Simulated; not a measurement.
Starting structure for H on the 1x1 (111) surface of fcc Au (the real clean face reconstructs), one in a 1x1 cell, started at the site 'hollow Au-Au-Au over Au at depth 4.8 Å'.

```xyz
5
Lattice="2.9396 0.0000 0.0000 -1.4698 2.5458 0.0000 0.0000 0.0000 26.5000" Properties=species:S:1:pos:R:3 pbc="T T T"
Au     0.0000     1.6972     9.6496
Au     1.4698     0.8486    12.0651
Au     0.0000     0.0000    14.4349
Au     0.0000     1.6972    16.8504
H      1.4698     0.8486    17.6304
```

The numbers are results of PBE (plane waves to 420 eV, PAW), not measurements.

Model: 5-atom slab, 7.2 Å thick at the start under the adsorbate (thin: gaps and levels are the slab's own), 12x12x1 mesh, Fermi-Dirac 0.1 eV, dipole correction, 2 atoms held, the rest relaxed; held to the start's symmetry, so lower structures may exist; no spin, no spin-orbit, no U, no dispersion correction. Held atoms (counted from 1): 1, 2.

Q: Which atoms move most when this structure relaxes, how far, and what energy is gained?

A: the energy falls by 0.030 eV. At the end it is bonded to 3 Au. In PBE it is, or lies within 0.03 eV of, the lowest of the starts that converged. Moves over a fifth of the largest (Å, atoms counted from 1):

```tsv
atom	Δx	Δy	Δz
H5	0.00	0.00	0.21
Au4	0.00	0.00	0.17
```

Path of the relaxation:

| step | E − E_final (eV) | largest force component (eV/Å) |
|---|---|---|
| 1 | 0.030 | 0.245 |
| 2 | 0.008 | 0.297 |
| 3 | 0.000 | 0.051 |
| 4 | 0.000 | 0.002 |
